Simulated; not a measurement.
Consider a (001) superlattice of 2 layers of SrO and 12 of MgS (both in the rock salt type), in-plane lattice that of SrO; the cell holds Sr2O2Mg12S12.

Method: PBE (plane waves to 420 eV, PAW). Spin–orbit coupling is left out; PBE gaps are too small against experiment. Its k-point mesh 7×7×1, Fermi–Dirac width 0.01 eV.

Problem. Predict its period and gap.

Solution. 
- period: 36.81 Å
- in-plane lattice vector: 3.674 Å
- strain of bulk MgS held on this lattice, in plane and along the normal: -0.66 %, then +0.40 %
- PBE gap of the superlattice over the mesh and listed points off it: 2.42 eV
